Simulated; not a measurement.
Start of a relaxation of Ga2O3-ML on Ga2O3-ML (Ga2O3-ML a predicted or substrate-bound sheet, here free):

```yaml
crystal:
  lattice:
    - [3.06513, 0.00000, 0.00000]
    - [-1.53257, 2.65448, 0.00000]
    - [0.00000, 0.00000, 30.75200]
  atoms:
    - { symbol: O, position: [0.33333, 0.66667, 0.29266] }
    - { symbol: Ga, position: [0.66667, 0.33333, 0.31695] }
    - { symbol: O, position: [0.66667, 0.33333, 0.37625] }
    - { symbol: Ga, position: [0.00000, 0.00000, 0.41763] }
    - { symbol: O, position: [0.33333, 0.66667, 0.44960] }
    - { symbol: O, position: [0.66667, 0.33333, 0.70735] }
    - { symbol: Ga, position: [0.00000, 0.00000, 0.68306] }
    - { symbol: O, position: [0.00000, 0.00000, 0.62376] }
    - { symbol: Ga, position: [0.33333, 0.66667, 0.58238] }
    - { symbol: O, position: [0.66667, 0.33333, 0.55041] }
```

Method: PBE+D3(BJ) (plane waves to 420 eV, PAW). Spin–orbit coupling is left out. Its k-point mesh 12×12×1, Fermi–Dirac width 0.01 eV. A dipole correction is on.

Held fixed: the whole cell; free forces relaxed under 0.012 eV/Å.

**Question.** What does it relax into, and how much energy is released?

**Answer.** The energy falls by 0.876 eV, and the end has space group P3m1, which the start had and the run cannot lower; the largest move of an atom within the cell is 0.566 Å (O6).

```yaml
crystal:
  lattice:
    - [3.06513, 0.00000, 0.00000]
    - [-1.53257, 2.65448, 0.00000]
    - [0.00000, 0.00000, 30.75200]
  atoms:
    - { symbol: O, position: [0.33333, 0.66667, 0.31106] }
    - { symbol: Ga, position: [0.66667, 0.33333, 0.33369] }
    - { symbol: O, position: [0.66667, 0.33333, 0.39211] }
    - { symbol: Ga, position: [0.00000, 0.00000, 0.43441] }
    - { symbol: O, position: [0.33333, 0.66667, 0.45782] }
    - { symbol: O, position: [0.66667, 0.33333, 0.68894] }
    - { symbol: Ga, position: [0.00000, 0.00000, 0.66631] }
    - { symbol: O, position: [0.00000, 0.00000, 0.60790] }
    - { symbol: Ga, position: [0.33333, 0.66667, 0.56559] }
    - { symbol: O, position: [0.66667, 0.33333, 0.54224] }
```
